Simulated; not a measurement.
Habitual settings against a tight run: LaB₆ (P1, 7 atoms in the cell)

Self-consistent single point.

```xyz
7
Lattice="4.1526 0.0000 0.0000 0.0000 4.1526 0.0000 0.0000 0.0000 4.1526" Properties=species:S:1:pos:R:3 pbc="T T T"
La     0.0459     0.0725    -0.0684
B      3.3654     2.0611     2.0520
B      0.8203     2.1077     2.1465
B      2.0685     3.2960     2.0396
B      2.0905     0.8091     2.0890
B      2.0274     2.0933     3.2792
B      2.0398     2.0181     0.9200
```

Computed with LDA (PW92), PAW files made with PBE (plane waves).

Base settings: basis.ecutwfc = 30.9 Ry; kpoints.mp_grid.grid = 6 6 6; hamiltonian.xc = lda; hamiltonian.pseudopotentials = {kind: paw} (the program's default PAW files); scf.occupations.method = cold; scf.occupations.width = 0.01 Ry.

Tight run (finer mesh or higher cutoff; not a proven limit): basis.ecutwfc: 30.9 Ry → 43.4 Ry; kpoints.mp_grid.grid: 6 6 6 → 9 9 9; scf.convergence.dr2_threshold: default (1e-07 eV) → 1e-09 eV. It gave Fermi level (on the code's own zero) 11.88 eV; pressure -4.65 GPa; largest force (vector length) 3.206 eV/Å.

Quick runs, as changes from the base:
- A: the base itself
- B: basis.ecutwfc: 30.9 Ry → 18.4 Ry; kpoints.mp_grid.grid: 6 6 6 → 1 1 1; scf.occupations.method: cold → methfessel_paxton; scf.occupations.width: 0.01 Ry → 0.02 Ry
- C: basis.ecutwfc: 30.9 Ry → 21.7 Ry; kpoints.mp_grid.grid: 6 6 6 → 8 8 8
- D: kpoints.mp_grid.grid: 6 6 6 → 4 4 4; kpoints.mp_grid.shift: default → 0.5 0.5 0.5; scf.convergence.dr2_threshold: default (1e-07 eV) → 0.001 eV
- E: basis.ecutwfc: 30.9 Ry → 15.4 Ry; kpoints.mp_grid.grid: 6 6 6 → 8 8 8; scf.occupations.method: cold → gaussian; scf.occupations.width: 0.01 Ry → 0.0147 Ry; scf.convergence.dr2_threshold: default (1e-07 eV) → 0.001 eV
- F: basis.ecutwfc: 30.9 Ry → 24.6 Ry; kpoints.mp_grid.grid: 6 6 6 → 2 2 2

Energies are extrapolated to zero smearing width, which holds to low order in the width alone.

The count of work is k-points × plane waves × bands × iterations; it is no time. 

Pressures in the table are the program's without its Pulay estimate, at a fixed set of plane waves; the tight run's value above holds the estimate.

The starting cell comes from a database of computed structures (which also holds hypothetical and non-ambient phases and stackings), without a prior relaxation at this level. Its atoms were displaced at random from the sites of space group no. 221. In the base run, with a pressure of about -5 GPa the cell is away from its equilibrium volume at this level. In the base run, forces exceed 1 eV/Å.

```csv
run,energy less tight (meV/atom),pressure less tight (GPa),largest miss in a force vector (eV/Å),count of work / tight
A,1.1,-0.15,0.023,0.16
B,998.4,-1.20,6.991,0.00073
C,56.6,-4.71,0.104,0.22
D,0.5,0.01,0.143,0.034
E,487.4,-20.92,0.708,0.099
F,90.8,-2.57,0.409,0.0096
```

Among the runs at the tight run's level, the energy misses run from 0.5 to 998.4 meV/atom.

Keys are those of the program.
